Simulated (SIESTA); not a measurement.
A self-consistent single point of CuAu (P1, 2 atoms in the cell) with SIESTA

Level of theory: GGA PBE, numerical atomic orbitals DZP, PseudoDojo PBE standard norm-conserving potentials (rewritten from UPF to PSML) run with SIESTA.

Input:

```
# files in the folder: Cu.psml Au.psml (PseudoDojo PBE standard)
SystemName  CuAu
SystemLabel CuAu

NumberOfAtoms                2
NumberOfSpecies              2
%block ChemicalSpeciesLabel
  1 29 Cu
  2 79 Au
%endblock ChemicalSpeciesLabel
LatticeConstant              2.850700 Ang
%block LatticeVectors
     1.000000000    0.000000000    0.000000000
     0.000000000    1.000000000    0.000000000
     0.000000000    0.000000000    1.256396675
%endblock LatticeVectors
AtomicCoordinatesFormat      Bohr
%block AtomicCoordinatesAndAtomicSpecies
     2.663967818    2.668266678    3.407596557  1
     0.029553314    0.025254454   -0.023465564  2
%endblock AtomicCoordinatesAndAtomicSpecies

XC.functional                GGA
XC.authors                   PBE
PAO.BasisSize                DZP
PAO.EnergyShift              0.01 Ry
MeshCutoff                   400 Ry
%block kgrid.MonkhorstPack
    9   0   0  0.0
    0   9   0  0.0
    0   0   7  0.0
%endblock kgrid.MonkhorstPack
OccupationFunction           FD
ElectronicTemperature        1160.45 K

MaxSCFIterations             150
SCF.Mixer.Method             Pulay
SCF.Mixer.Weight             0.25
SCF.Mixer.History            8
SCF.DM.Tolerance             1.0E-05
Diag.ParallelOverK           true
WriteForces                  true
```

Output (repeated stretches shortened):

```
reinit: Reading from file input.fdf

reinit: System Name: CuAu
reinit: System Label: CuAu

coor:   Atomic-coordinates input format  =     Cartesian coordinates
coor:                                            (in Bohr units)

siesta: Atomic coordinates (Bohr) and species
siesta:      2.66397   2.66827   3.40760  1        1
siesta:      0.02955   0.02525  -0.02347  2        2

siesta: System type = bulk

initatomlists: Number of atoms, orbitals, and projectors:      2    38    43

siesta: ******************** Simulation parameters ****************************
redata: Spin configuration                          = none
redata: Time-Reversal Symmetry                      = T
redata: Number of Atomic Species                    =        2
redata: Mesh Cutoff                                 =   400.0000 Ry
redata: Net charge of the system                    =     0.0000 |e|
redata: Min. number of SCF Iter                     =        0
redata: Max. number of SCF Iter                     =      150
redata: SCF convergence failure will abort job
redata: SCF mix quantity                            = Hamiltonian
redata: Mix DM or H after convergence               =   F
redata: Recompute H after scf cycle                 =   F
redata: Mix DM in first SCF step                    =   T
redata: No kicks to SCF
redata: DM Mixing Weight for Kicks                  =     0.5000
redata: Require Harris convergence for SCF          =   F
redata: Harris energy tolerance for SCF             =     0.000100 eV
redata: Require DM convergence for SCF              =   T
redata: DM tolerance for SCF                        =     0.000010
redata: Require EDM convergence for SCF             =   F
redata: EDM tolerance for SCF                       =     0.001000 eV
redata: Require H convergence for SCF               =   T
redata: Hamiltonian tolerance for SCF               =     0.001000 eV
redata: Require (free) Energy convergence for SCF   =   F
redata: (free) Energy tolerance for SCF             =     0.000100 eV
redata: Using DFT-D3 dispersion                     =   F
redata: Using Saved Data (generic)                  =   F
redata: Method of Calculation                       = Diagonalization
redata: Electronic Temperature                      =  1160.4500 K
redata: Number of TDED substeps                     =        3
redata: Dynamics option                             = Single-point calculation
redata: Save all siesta data in one NC              =   F
redata: ***********************************************************************

%block SCF.Mixers
  Pulay
%endblock SCF.Mixers

%block SCF.Mixer.Pulay
  # Mixing method
  method pulay
  variant stable

  # Mixing options
  weight 0.2500
  weight.linear 0.2500
  history 8
%endblock SCF.Mixer.Pulay

DM_history_depth set to one: no extrapolation allowed by default for geometry relaxation
Size of DM history Fstack: 1
Total number of electrons:    38.000000
Total ionic charge:    38.000000

* ProcessorY, Blocksize:    1  39

* Orbital distribution balance (max,min):    38    38

 Kpoints in:          315 . Kpoints trimmed:          284

siesta: k-grid: Number of k-points = 284
siesta: k-points from Monkhorst-Pack grid
siesta: k-cutoff (effective) =    12.536 Ang
siesta: k-point supercell and displacements
siesta: k-grid:     9     0     0      0.000
siesta: k-grid:     0     9     0      0.000
siesta: k-grid:     0     0     7      0.000

diag: Algorithm                                     = D&C
diag: Parallel over k                               =   F
diag: Use parallel 2D distribution                  =   F
diag: Parallel block-size                           = 39
diag: Parallel distribution                         =     1 x     1
diag: Used triangular part                          = Lower
diag: Absolute tolerance                            =  0.100E-15
diag: Orthogonalization factor                      =  0.100E-05
diag: Memory factor                                 =  1.0000

superc: Internal auxiliary supercell:     5 x     5 x     5  =     125
superc: Number of atoms, orbitals, and projectors:    250   4750   5375

                        Single-point calculation

superc: Internal auxiliary supercell:     5 x     5 x     5  =     125
superc: Number of atoms, orbitals, and projectors:    250   4750   5375

outcell: Unit cell vectors (Ang):
        2.850700    0.000000    0.000000
        0.000000    2.850700    0.000000
        0.000000    0.000000    3.581610

outcell: Cell vector modules (Ang)   :    2.850700    2.850700    3.581610
outcell: Cell angles (23,13,12) (deg):     90.0000     90.0000     90.0000
outcell: Cell volume (Ang**3)        :     29.1059
new_DM -- step:     1
Initializing Density Matrix...

Attempting to read DM from file... Failed...
DM filled with atomic data:

InitMesh: MESH = 36 x 36 x 48 = 62208
InitMesh: Mesh cutoff (required, used) =   400.000   440.762 Ry

stepf: Fermi-Dirac step function

        iscf     Eharris(eV)        E_KS(eV)     FreeEng(eV)     dDmax    Ef(eV) dHmax(eV)
   scf:    1    -9106.235918    -9162.446727    -9162.507074  3.788116  3.034868 37.641754
   scf:    2    -9172.051229    -9184.221145    -9184.236250  2.778011 -0.096719 13.706319
   scf:    3    -9192.383189    -9189.557822    -9189.570617  0.753453 -0.475234  4.278633
   scf:    4    -9189.849008    -9189.911494    -9189.927507  0.290596 -0.753351  1.813547
   scf:    5    -9189.545734    -9189.852177    -9189.865449  0.232608 -1.035148  2.572697
   scf:    6    -9190.015026    -9189.959341    -9189.973529  0.106218 -0.918424  0.545461
   [... 2 lines left out ...]
   scf:    9    -9189.966277    -9189.966292    -9189.980969  0.000870 -0.917238  0.010638
   scf:   10    -9189.966301    -9189.966297    -9189.980972  0.000659 -0.917701  0.004976
   scf:   11    -9189.966300    -9189.966298    -9189.980972  0.000118 -0.917945  0.002694
   scf:   12    -9189.966302    -9189.966301    -9189.980973  0.000147 -0.918082  0.000003
   scf:   13    -9189.966300    -9189.966300    -9189.980973  0.000007 -0.918078  0.000117

SCF Convergence by DM+H criterion
max |DM_out - DM_in|         :     0.0000067563
max |H_out - H_in|      (eV) :     0.0001173487
SCF cycle converged after 13 iterations

Using DM_out to compute the final energy and forces

siesta: E_KS(eV) =            -9189.9663

siesta: E_KS - E_eggbox =     -9189.9663

siesta: Atomic forces (eV/Ang):
     1    0.132961    0.112300   -0.199047
     2   -0.141156   -0.119954    0.201275
   Tot   -0.008195   -0.007654    0.002228
   Max    0.201275
   Res    0.155314    sqrt( Sum f_i^2 / 3N )
   Max    0.201275    constrained

Stress tensor Voigt[x,y,z,yz,xz,xy] (kbar):      -28.63      -29.46      -23.60        1.28        1.78       -0.98
(Free)E + p*V (eV/cell)    -9189.4863
Target enthalpy (eV/cell)    -9189.9810

siesta: Program's energy decomposition (eV):
siesta: Ebs     =     -1320.162631
siesta: Eions   =     11408.275893
siesta: Ena     =       794.801122
siesta: Ekin    =      3524.621517
siesta: Enl     =      -842.520068
siesta: Eso     =         0.000000
siesta: Edftu   =         0.000000
siesta: DEna    =        81.256000
siesta: DUscf   =         3.773508
siesta: DUext   =         0.000000
siesta: Ex      =     -1270.271087
siesta: Ec      =       -73.351399
siesta: Exc     =     -1343.622486
siesta: Eharris =     -9189.966300
siesta: Etot    =     -9189.966300
siesta: FreeEng =     -9189.980973

siesta: Atomic forces (eV/Ang):
siesta:      1    0.132961    0.112300   -0.199047
siesta:      2   -0.141156   -0.119954    0.201275
siesta: ----------------------------------------
siesta:    Tot   -0.008195   -0.007654    0.002228

siesta: Stress tensor (static) (eV/Ang**3):
siesta:    -0.017871   -0.000613    0.001109
siesta:    -0.000613   -0.018389    0.000799
siesta:     0.001109    0.000799   -0.014731

siesta: Cell volume =         29.105920 Ang**3

siesta: Pressure (static):
siesta:                Solid            Molecule  Units
siesta:           0.00018512          0.00018636  Ry/Bohr**3
siesta:           0.01699708          0.01711083  eV/Ang**3
siesta:          27.23231738         27.41457087  kBar
```

The run converged in 13 iterations.

The starting cell comes from a database of computed structures (which also holds hypothetical and non-ambient phases and stackings), without a prior relaxation at this level. Its atoms were displaced at random from the sites of space group no. 123. Spin polarisation is off. Values carry the incompleteness of an atom-centred basis.
